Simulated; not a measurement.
Terminations of the (001) surface of zinc-blende GaN (a metastable polymorph), measured from the surface 'β2(2x4): two N dimers on top, one in the trench'. Atoms come from or go to: Ga: alpha gallium, H: ½ H2(g), N: ½ N2(g). ΔE is the energy of forming the row's surface from that one (negative: more stable at these reservoirs); the vacuum level's shift is aligned on the shared bottom. No zero-point or thermal terms. These are constructed structures in small cells; real faces may alloy, dewet or reconstruct in larger ones, and not all known structures of the face are among them. Slabs of about 10 Å with all that they carry, Fermi-Dirac smearing of 0.025 eV. Bottom of the slabs: anion dimers, one H a dimer. Relaxed from the named starts with such symmetry as they have, on meshes of like density; energies extrapolated to zero smearing; no spin-orbit coupling, no U. Spin-polarised runs, if any, are marked in brackets, and their order is one that fits the cell; the others ran without spin. A dash marks a value that is undefined for that row (no clear gap, or no work function of a gapped slab) or was not read reliably on its mesh.

The numbers are results of PBE (plane waves to 420 eV, PAW), not measurements.

```tsv
surface	atoms added per 1x1	ΔE per 1x1 (eV)	slab gap (eV)	shift of the vacuum level (eV)	work function (eV)
β2(2x4): two N dimers on top, one in the trench	none	0.00	–	0.00	4.66
(2x2) N dimers with one H each	+0.25 Ga, +0.5 H, +0.5 N	-0.94	0.79	-0.96	–
β(2x4): three N dimers (2 Ga–Ga bonds formed)	+0.25 Ga, +0.25 N	-0.48	0.35	-0.44	–
(2x2) full plane of buckled N dimers	+0.25 Ga, +0.5 N	___	–	0.01	4.59
(2x4) mixed Ga-N dimer on a full Ga plane	+0.375 Ga, -0.375 N	-0.74	___	-0.83	–
```

Question: Some entries are withheld; supply them.

Answer: 
- (2x2) full plane of buckled N dimers, ΔE per 1x1 (eV): -0.29
- (2x4) mixed Ga-N dimer on a full Ga plane, slab gap (eV): 0.66
